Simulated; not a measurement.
**Energy of a hypothetical four-layer hexagonal (4H) SnTe (space group No. 186) less that of rock-salt SnTe (cubic form, which distorts at low temperature), by level of theory**

No measured value is used here. The 4H cell doesn't stay tetrahedral: it relaxes to nearly flat Sn–Te layers, with each atom bonded to three neighbours in its layer. Half of the atoms also have one neighbour above and one below, and the other half have only one of these.

```tsv
level (code)	value (meV/atom)
PBE	[?]
PBEsol	192
PBE-D3(BJ)	207
```

Problem. Fill in the missing entries.

Solution. 
- PBE, value (meV/atom): 130

PBE-D3(BJ): a distance lies near a switch of the dispersion term, which can move the cell. Each level is taken at its own relaxed cell. The program's density-functional and Hartree–Fock values are scalar-relativistic unless marked +SOC, with PAW data made under PBE.
